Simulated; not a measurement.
Results of RPBE (plane waves, PAW) for antifluorite Na2S.

Numerical settings: plane-wave cutoff 520 eV, 10×10×10 k mesh, Fermi–Dirac smearing 0.01 eV, scalar-relativistic PAW data made under PBE.

The cell has the measured lattice: a = b = c = 6.5258 Å, α = β = γ = 90.00°.

Give the computed band gap.


- band gap: 2.73 eV (direct)

Note: cell and atoms aren't relaxed at this level (pressure 2.0 GPa).

The computed numbers hold no vibrational or temperature effects.

The program is an electronic-structure code.
